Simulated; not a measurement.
The starting structures come from a database of crystals and need not be the phases stable at ambient conditions.

The decay constant κ of evanescent states in the gap governs leakage through a thin film.

Here is the system:

```xyz
4
Lattice="3.7561 0.0000 0.0000 0.0000 4.4585 0.0000 0.0000 0.0000 4.4585" Properties=species:S:1:pos:R:3 pbc="T T T"
La     2.7739     0.0000     2.2292
La     0.9822     2.2292     0.0000
N      0.0000     2.2292     2.2292
N      0.0000     0.0000     0.0000
```

Space group of this cell: P4/nmm. The cell is taken as given; by r2SCAN its mean pressure is -0.9 GPa.

Transport runs along the normal of the first two printed cell vectors, the (100) plane of the conventional cell.

No gap correction and no spin-orbit coupling; mid-gap values are interpolated between computed energies.

Question: State the band gap and the smallest decay constant κ at mid-gap according to r2SCAN run with an electronic-structure code.

Answer: Gap 2.00 eV on a 8×8×8 mesh; κ = 0.243 1/Å, at (0.500, 0.125) of the in-plane reciprocal vectors. At the zone centre, at the nearest computed energy, the slowest state has κ = 0.25 1/Å.
